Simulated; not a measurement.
Consider this model of molten Si16C24N16. The frame is taken from the liquid, at a set temperature of 3100 K (mean kinetic temperature of the stretch 2783 K), run with the CHGNet potential and a short-range wall. N atoms were pushed apart under 1.9 Å during the dynamics, to hinder bonds among them. The volume is set by the preparation, not predicted. It is a model cell: composition and starting density were chosen by hand, and all elements were melted together. Levels lie close to the Fermi energy in this frame, and no moments were tried. The stretch lasted under a few ps.

```
C3N2Si2
1.0
    9.12771     0.00000     0.00000
    0.00000     9.12771     0.00000
    0.00000     0.00000     9.12771
Si C N
16 24 16
Direct
  0.05011   0.92561   0.80558
  0.08141   0.42001   0.15669
  0.57768   0.94028   0.25949
  0.48789   0.89852   0.89061
  0.88990   0.41900   0.68362
  0.62553   0.46844   0.23476
  0.14964   0.93069   0.58563
  0.75805   0.89858   0.73725
  0.33693   0.22556   0.18231
  0.86690   0.75547   0.22572
  0.61528   0.53948   0.62838
  0.78867   0.26198   0.82273
  0.76419   0.64871   0.79531
  0.80634   0.13564   0.24462
  0.25166   0.61158   0.57389
  0.34416   0.54209   0.01564
  0.81695   0.86518   0.40579
  0.55028   0.34840   0.95416
  0.66185   0.05671   0.92985
  0.31611   0.70932   0.73916
  0.03484   0.60255   0.36820
  0.58285   0.59457   0.83665
  0.56847   0.72984   0.89468
  0.53252   0.48218   0.98058
  0.00516   0.50978   0.98747
  0.60451   0.14651   0.24314
  0.01552   0.78047   0.98738
  0.32120   0.86615   0.13364
  0.21124   0.58620   0.86294
  0.36610   0.85634   0.75879
  0.45537   0.56579   0.45423
  0.08731   0.64847   0.95434
  0.90788   0.50686   0.33216
  0.09052   0.43660   0.62160
  0.54272   0.27938   0.28508
  0.72317   0.07407   0.59465
  0.90628   0.46728   0.88920
  0.62771   0.22160   0.92525
  0.22246   0.09615   0.36572
  0.94791   0.36733   0.30792
  0.69713   0.18820   0.63951
  0.95949   0.83345   0.08901
  0.47089   0.54136   0.32069
  0.13106   0.09619   0.47178
  0.31688   0.74888   0.08072
  0.97434   0.96429   0.65802
  0.79972   0.58287   0.63273
  0.20531   0.38223   0.58427
  0.41286   0.92910   0.22239
  0.78964   0.02595   0.87900
  0.16437   0.58527   0.36246
  0.26561   0.41648   0.12450
  0.24051   0.94761   0.77399
  0.84966   0.99555   0.40024
  0.83505   0.29717   0.33824
  0.78678   0.58787   0.28733
```

The numbers are results of PBE, scalar-relativistic without spin-orbit coupling (plane waves to 420 eV, PAW), not measurements. Sampling: the zone centre alone; Fermi-Dirac width 0.1 eV; no spin polarisation. One k-point is coarse where levels lie close to the Fermi energy, as here: forces can move by some tenths of an eV/Å on a denser mesh.

Problem. What static pressure (without the ions' kinetic part) does the frame have on this sampling and cutoff?

Solution. 7.40 GPa

Problem. Give the DFT forces beside those of the CHGNet potential, and the mean absolute difference of the components.

Solution. 
```
atom     Fx     Fy     Fz  Fx CHGNet  Fy CHGNet  Fz CHGNet
----  -----  -----  -----  ---------  ---------  ---------
Si1    2.58  -1.65   8.21       1.79      -0.85       4.35
Si2    0.25  -0.32  -1.03       0.38      -0.61      -0.01
Si3    4.33   0.68   0.49       3.39       0.65       0.94
Si4    4.23   2.90   2.90       2.14       3.01       2.72
Si5    2.26   2.49  -0.42       1.09       1.41      -0.98
Si6    0.17  -0.16   0.22      -0.30      -0.46      -0.40
Si7    0.24  -0.36  -2.32      -0.43       0.97      -0.46
Si8    1.39   0.67  -2.34       2.17       1.46      -1.57
Si9    0.87   0.50   0.14       0.27       0.61       1.53
Si10  -2.46   0.76   3.03      -1.23      -0.50       2.48
Si11  -3.22  -1.59  -1.72      -1.56      -0.44      -0.53
Si12   0.66  -1.15   0.32      -0.10      -1.15       0.94
Si13   4.20   2.80   4.46       2.39       1.36       2.65
Si14   1.35  -1.49   0.08       0.30      -0.43       0.70
Si15   1.60  -0.17  -1.48       1.32      -1.94      -1.67
Si16  -1.58   2.15  -0.29      -1.05       2.40      -0.17
C17    0.91  -0.67  -1.87       0.31      -0.35      -1.40
C18    1.84  -8.69  -0.10       1.51      -7.57      -0.82
C19   -4.91   2.16   0.58      -2.82       1.79       0.32
C20   -0.50  -2.82   0.12      -1.36      -1.76       0.59
C21   -3.96  -0.51  -2.39      -3.37       0.91      -0.67
C22   -1.96  -1.07   1.31      -1.75      -2.59       1.64
C23    1.69   0.30  -0.28       2.20      -0.37      -0.21
C24   -0.48   4.55   0.19       0.46       4.63      -0.44
C25    1.15   0.29   2.33       0.74       1.07       1.54
C26    0.59  -0.42   2.35      -0.39       0.83       0.94
C27    5.54  -1.79  -9.95       4.83      -2.43      -9.06
C28    2.63   1.13   3.08       1.15       2.19       1.96
C29   -0.14   3.22   0.35       0.50       3.78      -0.50
C30   -4.65  -1.05  -1.11      -5.00      -0.80      -1.04
C31   -0.22   0.94   0.80      -0.18       0.29      -0.46
C32    1.08  -2.29  -1.81       0.92      -2.09      -1.74
C33    2.05   7.55   1.08       0.93       5.68       1.15
C34    0.51   0.01   0.11       0.84      -1.71      -0.14
C35   -0.72  -2.53  -2.93      -0.08      -1.47      -2.07
C36    0.16  -4.95  -0.75       0.01      -5.75      -0.42
C37   -2.71  -0.87  -1.69      -2.08      -1.04      -1.62
C38   -1.06   0.52   0.99      -0.69       0.76       0.59
C39   -3.32   1.75   3.58      -3.06       1.42       2.83
C40    2.01  -0.84  -0.26       1.70      -0.20      -1.27
N41   -1.33   4.37   1.42      -0.88       5.83       1.45
N42   -4.75   3.15   8.29      -3.91       3.31       6.90
N43   -0.25   1.33   1.43       0.38       1.57       2.63
N44    5.08  -0.43  -4.77       4.25      -0.36      -4.05
N45   -1.42  -4.84  -2.30      -0.49      -5.74      -2.54
N46   -2.23  -0.38  -1.96      -2.57      -1.05      -1.09
N47    0.67  -1.53  -4.02       0.21      -0.85      -2.85
N48    0.17   0.63   0.37      -0.95       2.21       0.87
N49   -6.12   0.92  -1.11      -3.48       0.62      -0.32
N50    1.51  -0.23  -0.66       0.57      -0.31       0.35
N51    3.15   0.94   1.45       2.90       0.66       0.85
N52   -0.98  -1.69   1.59      -0.18      -2.30       1.42
N53   -1.87   1.30  -2.20       0.50       0.57      -1.48
N54   -0.70   1.55  -0.83       0.22       0.87      -1.43
N55   -1.61  -2.81  -0.02      -2.16      -4.36      -0.10
N56   -1.74  -2.24  -0.68      -0.29      -1.38      -0.80
```
(forces in eV/Å)
Mean absolute difference 0.759 eV/Å against an r.m.s. DFT component of 2.57 eV/Å.
